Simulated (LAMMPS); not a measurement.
Molecular dynamics of a free-standing liquid film of Pd, 2352 atoms, at 1830 K.

Level of theory: classical MD, pair style eam, the elements' _u3.eam files (universal-3 set of Foiles, Baskes and Daw), run in LAMMPS.

### Question
Estimate the surface tension, the number density in the middle, the excess potential energy of the surface for this model.

### Answer
surface tension: 0.88 ± 0.03 N/m; number density in the middle: 0.0607 Å⁻³; excess potential energy of the surface: 1.2 J/m².
